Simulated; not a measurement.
For SiO2 (Fd-3m, No. 227, 6 atoms in the cell; start mp-8352; a measured phase of this formula has another space group), PBEsol (plane waves, PAW) gives:

```
Property                    Value
-------------------  ------------
lattice parameter a       7.431 Å
bulk modulus              150 GPa
cohesive energy      6.75 eV/atom
band gap                  5.49 eV
```

Task: What does r²SCAN (PAW) give for the same quantities?

Result: 
- lattice constant a: 7.402 Å (decreases by 0.4 %)
- bulk modulus: 158 GPa (grows by 5.3 %)
- cohesive energy: 6.45 eV/atom (falls by 0.30 eV/atom)
- band gap: 6.05 eV (increases by 0.56 eV)

Changes are worked out from the printed values.

Unless a cell is named, each level is at its own relaxed cell (PBEsol 17.10, r²SCAN 16.90 Å³/atom).

Density-functional gaps are differences of (generalised) Kohn–Sham levels.

Caveats: the bulk modulus is −V dP/dV from two relaxed cells at ±2 % in volume (PBEsol, r²SCAN); the relaxation could not lower the start's symmetry, so the cell can be a saddle point above a distorted one (PBEsol, r²SCAN). The program's density-functional and Hartree–Fock values are scalar-relativistic unless marked +SOC, with PAW data made under PBE.

A start named mp-… is a Materials Project structure, which need not be a measured phase.
